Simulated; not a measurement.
# BaTiO3, response to strain

Consider BaTiO3 in the cubic perovskite structure (space group Pm-3m, No. 221).

```yaml
crystal:
  lattice:
    - [3.96988, 0.00000, 0.00000]
    - [0.00000, 3.96988, 0.00000]
    - [0.00000, 0.00000, 3.96988]
  atoms:
    - { symbol: Ba, position: [0.00000, 0.00000, 0.00000] }
    - { symbol: Ti, position: [0.50000, 0.50000, 0.50000] }
    - { symbol: O, position: [0.50000, 0.00000, 0.50000] }
    - { symbol: O, position: [0.00000, 0.50000, 0.50000] }
    - { symbol: O, position: [0.50000, 0.50000, 0.00000] }
```

Cartesian axes are those of the cell as printed.

Strains are applied to the cell and any free atomic positions relax.

The values are results of PBEsol, PAW, 420 eV (without spin-orbit coupling), not measurements.

Notes on the quantities. energy relative to the base: free energy F; pressure: mean of the normal stresses, compression positive.

```
case                         energy relative to the base  band gap   pressure    gap character
---------------------------  ---------------------------  --------  ---------  ---------------
base                                          0 meV/atom   1.82 eV  -0.01 GPa                –
tensor shear ε_xy = +1.33 %                +3.4 meV/atom   1.74 eV   0.06 GPa  indirect, T → Γ
tensor shear ε_xy = +1.67 %                            …         …          …      direct at Γ
tensor shear ε_xy = +1.00 %                +1.9 meV/atom   1.76 eV   0.03 GPa  indirect, T → Γ
tensor shear ε_xy = +0.67 %                +0.8 meV/atom   1.78 eV   0.01 GPa  indirect, T → Γ
tensor shear ε_xy = +2.00 %                +7.8 meV/atom   1.68 eV   0.15 GPa      direct at Γ
tensor shear ε_xy = +0.33 %                +0.2 meV/atom   1.80 eV   0.00 GPa  indirect, T → Γ
```

### Question
What belongs in the blanks?

### Answer

- tensor shear ε_xy = +1.67 %, energy relative to the base: +5.5 meV/atom
- tensor shear ε_xy = +1.67 %, band gap: 1.72 eV
- tensor shear ε_xy = +1.67 %, pressure: 0.10 GPa

No phonon test of stability was made. All final runs are without spin polarisation. Many cubic perovskites are stable only at high temperature; tilts and polar distortions were not tested. This is not the structure that BaTiO3 has at room temperature and ambient pressure. Labels are those of the standard path for the cell's own space group.
